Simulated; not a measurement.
The reference is Co in the hcp (Mg type) structure (space group P6_3/mmc, No. 194; a = 2.457 Å, c = 3.969 Å; ferromagnetic).

Computed with an electronic-structure code, PBEsol, PAW, cutoff 420 eV, no spin-orbit coupling.

Before the change:

```
Quantity               Value
-------------------  -------
Lattice parameter a  2.457 Å
```

Now apply this change: cell and atoms relaxed at a pressure of 1.5 GPa.

Q: Estimate the effect on the lattice parameter a.

A: The lattice parameter a falls by 0.005 Å to 2.452 Å.

The ferromagnetic order used here is that of real hcp cobalt. Load acts through the strain it causes; cell and atoms are relaxed under it. Whether these cells are dynamically stable was not tested. The base started in P-3m1 and relaxed to P6_3/mmc at this level.
